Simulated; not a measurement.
Surface energy of the (11-20) surface of bulk hexagonal BN (AA') in its 1x1 cell (cut with top plane 2 B + 2 N, bottom plane 2 B + 2 N), outermost plane spacing 1.25 Å in the ideal cut, worked from total energies, which count from the potentials' own zero.

All values below come from PBE with D3(BJ) dispersion (plane waves to 420 eV, PAW).

Slab: 40 atoms, B20N20, 11.3 Å thick at the start; k 6x4x1, smearing 0.025 eV, dipole-corrected; all atoms relaxed; held to the start's symmetry, so lower structures may exist; no spin, no spin-orbit, no U.

```
quantity                                               value
--------------------------------------------  --------------
slab, B20N20                                  -10839.8473 eV
bulk cell, B2N2, on the slab's in-plane mesh   -1085.3723 eV
area of one face                                   28.744 Å²
```

Task: What surface energy follows, as the mean over the slab's two faces?

Result: the slab holds N = 10 bulk cells, so E(slab) − N·E(bulk) = 13.875 eV. Divided by 2A = 57.49 Å² this is 241.4 meV/Å², and with 1 eV/Å² = 16.02 J/m², γ = 3.87 J/m².
